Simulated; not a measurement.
# BaCuSF: element substitutions

Take BaCuSF (space group P4/nmm, No. 129; a = 4.035 Å, c = 8.961 Å; relaxed here with PBEsol from a computed database's structure, its experimental status unchecked) as the base.

Each row replaces one element on all its sites; cell and atoms are relaxed.

Calculations: PBEsol, without spin-orbit coupling.

```tsv
change	density	band gap	shortest interatomic distance
base	5.73 g/cm³	1.48 eV	2.394 Å
S → Pd	6.49 g/cm³	zero	2.424 Å
Ba → Be	___	___	___
Cu → Pd	6.29 g/cm³	zero	2.453 Å
```

Question: Some entries are withheld; estimate them.

Answer: 
- Ba → Be, density: 4.57 g/cm³
- Ba → Be, band gap: 0.28 eV
- Ba → Be, shortest interatomic distance: 1.952 Å

All four relaxed structures keep the space group P4/nmm; no phonon test of stability was made, so distortions to lower symmetry are not ruled out. As relaxed here, BaCuPdF, BeCuSF and BaPdSF are hypothetical phases, not in the database extracts checked. No Hubbard U is applied. All final runs are without spin polarisation. BaCuPdF changed shape or symmetry markedly on relaxing and may have left the parent's structure type. BaPdSF has a high density of states at the Fermi level and may be magnetic at this level. The zero or small gap of BeCuSF can change with the level of theory.
